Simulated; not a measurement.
L1₂ (Cu3Au-type) Pt3Co was calculated with LC-ωPBE (PAW).

Run with plane-wave cutoff 460 eV, 8×8×8 k mesh, Fermi–Dirac smearing 0.05 eV, spin-polarised with parallel moments, scalar-relativistic PAW data made under PBE.

Computed at the level's own relaxed cell.

Problem. Give the computed magnetic moment (largest site, within a sphere), pressure derivative B′ of the bulk modulus and lattice parameter a.

Solution. 
magnetic moment (largest site, within a sphere): 2.42 μB
pressure derivative B′ of the bulk modulus: 5.1
lattice parameter a: 3.856 Å

Moments are spin moments.

Spin–orbit coupling is not included.

The computed numbers hold no vibrational or temperature effects.

Computing time: about 5 core-hours (a rough figure).
